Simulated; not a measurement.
The parent structure is Bi₂SO₂ (space group Pnnm, No. 58; a = 3.823 Å, b = 11.907 Å, c = 3.819 Å; a cell from a computed database, its experimental status unchecked).

Computed with PBEsol (plane waves to 420 eV, PAW, scalar-relativistic without spin-orbit coupling).

Base values:

The shortest interatomic distance comes out as 2.278 Å (Bi–O) and the band gap is 0.77 eV.

The change: every O is replaced by Se; the structure is relaxed again.

Tabulated Pauling electronegativity and covalent radius: O 3.44, 0.66 Å; Se 2.55, 1.20 Å.

Question: What happens to the shortest interatomic distance and band gap?

Answer: The shortest interatomic distance increases by 0.537 Å to 2.815 Å, and is now a Bi–S contact (the shortest Bi–Se distance is 2.896 Å); the band gap drops by 0.37 eV to 0.40 eV.

With Bi present, leaving out spin-orbit coupling can change the band edges. Whether these cells are dynamically stable was not tested. As relaxed here, Bi2Se2S is a hypothetical phase, not in the database extracts checked. Bi2Se2S (to Immm) changed shape or symmetry markedly on relaxing and may have left the parent's structure type.

The program is an electronic-structure code.
